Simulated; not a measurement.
Levels about the gap of amorphous In$_{24}$O$_{36}$ (60 atoms in a cell of 815 Å³, 6.79 g/cm³; zone centre alone, so wide bands show as single levels with stretches between that a denser mesh fills), at the geometry that PBE relaxed, where it gives 0.0 GPa on a denser mesh. The participation number counts the atoms over which a state spreads; weights are charges in smoothed Voronoi cells. The levels come from a single point, so bond lengths are those of that geometry. Method of the levels: PBE, scalar-relativistic without spin-orbit coupling. Sampling: the zone centre alone; Fermi-Dirac width 0.02 eV; no spin polarisation. At PBE the levels at the filled edge of the gap are localised (band-tail or defect states), and the nearest spread-out levels lie 0.5 eV apart at the zone centre. That spacing is far wider than the smearing, but it is a value of this cell at the zone centre alone.

It comes from a melt-quench run on a machine-learned potential (CHGNet), relaxed afterwards by DFT. O atoms were pushed apart under 1.9 Å during the dynamics, to hinder bonds among them. The hot cell started wider than the set density and was brought back towards it in steps. It is the lowest in DFT energy of 2 quenches. It is a model cell: composition and starting density were chosen by hand, and all elements were melted together. No dispersion term was used. Its density started from a set value of 6.79 and ended at 6.79 g/cm³. The simulated quench (nominally 880 K/ps over its main leg) is rapid and tends to freeze in more defects than a deposited or slowly cooled glass has. A cell of this size samples the disorder only roughly. The volume was held where the preparation left it and the shape relaxed, at a PBE pressure of 0.0 GPa.

| E - E(highest filled), eV | filling | participation number | largest on | weight O | weight In |
|---|---|---|---|---|---|
| -0.33 | filled | 23.2 | O, 3 neighbours | 0.93 | 0.07 |
| -0.29 | filled | 14.4 | O, 3 neighbours | 0.94 | 0.06 |
| -0.27 | filled | 21.6 | O, 4 neighbours | 0.94 | 0.06 |
| -0.18 | filled | 8.9 | O, 3 neighbours | 0.94 | 0.06 |
| -0.12 | filled | 4.5 | O, 3 neighbours | 0.95 | 0.05 |
| -0.07 | filled | 7.7 | O, 4 neighbours | 0.94 | 0.06 |
| 0.00 | filled | 6.7 | O, 4 neighbours | 0.95 | 0.05 |
| 0.26 | empty | 56.5 | O, 3 neighbours | 0.55 | 0.45 |
| 3.25 | empty | 28.1 | In, 4 neighbours | 0.60 | 0.40 |
| 3.47 | empty | 36.8 | In, 6 neighbours | 0.62 | 0.38 |
| 3.50 | empty | 35.9 | In, 5 neighbours | 0.62 | 0.38 |
| 3.60 | empty | 41.8 | In, 6 neighbours | 0.61 | 0.39 |
| 3.91 | empty | 45.6 | In, 6 neighbours | 0.61 | 0.39 |
| 3.97 | empty | 46.4 | In, 5 neighbours | 0.62 | 0.38 |

Most localised among these is the filled level at -0.12 eV, on a O atom, which has 3 neighbours (In 2.16 Å, In 2.21 Å, In 2.21 Å).
